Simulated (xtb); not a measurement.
xtb 6.7.1, GFN2-xTB: Sn(acac)2 (CC1=CC(C)=[O]->[Sn]2([O]1)[O]C(C)=CC(C)=[O]->2), 29 atoms. The geometry is a generated start, not checked to be a minimum at this level.

```yaml
method: GFN2-xTB
"--acc": 1 (default)
"--etemp (K)": 300 (default)
detailed input (--input): "none: ANC optimiser, Lindh (1995) Hessian, microcycle=20, maxdispl=1.0, hlow=0.01 (default)"
basis_functions: 80
valence_electrons: 82
```

```xyz
29

Sn    -0.0011    -0.0090     1.8512
C      2.7952    -2.9449    -0.4899
C      2.3795    -1.6191     0.1057
C      3.2111    -0.5202    -0.0895
C      2.9404     0.7673     0.3789
C      3.9146     1.8698     0.0312
O      1.9436     1.0962     1.0790
O      1.2853    -1.6129     0.7438
H      3.7706    -2.8880    -0.9616
H      2.8107    -3.6993     0.2938
H      2.0531    -3.2519    -1.2244
H      4.1106    -0.6666    -0.6655
H      4.2111     2.3877     0.9403
H      4.7933     1.4877    -0.4772
H      3.4111     2.5926    -0.6082
C     -2.7727     2.9398    -0.5034
C     -2.3726     1.6150     0.1041
C     -3.2129     0.5218    -0.0857
C     -2.9497    -0.7662     0.3851
C     -3.9354    -1.8619     0.0496
O     -1.9483    -1.1004     1.0775
O     -1.2802     1.6038     0.7441
H     -3.7313     2.8811    -1.0084
H     -2.8185     3.6943     0.2788
H     -2.0062     3.2495    -1.2112
H     -4.1133     0.6728    -0.6593
H     -4.2364    -2.3676     0.9646
H     -4.8105    -1.4747    -0.4608
H     -3.4410    -2.5966    -0.5827
```

The structure is relaxed from this start with --opt LEVEL for the levels crude, sloppy, loose, lax, normal, tight, vtight, extreme, once each. Up to the end of the extreme run atoms move by at most 1.5 Å along an axis.

Task: What is the loosest level that ends within 20 meV of the extreme run, and how many cycles does it take?

Result: normal: 59 cycles against 90, ending 0.68 meV above.

| level | cycles | energy above the extreme run (meV) | gradient norm (eV/Å) |
|---|---|---|---|
| crude | 1 | 92 | 0.12 |
| sloppy | 1 | 92 | 0.12 |
| loose | 1 | 92 | 0.12 |
| lax | 1 | 92 | 0.12 |
| normal | 59 | 0.68 | 0.021 |
| tight | 63 | 0.48 | 0.014 |
| vtight | 79 | 0.051 | 0.0094 |
| extreme | 90 | — | 0.0013 |
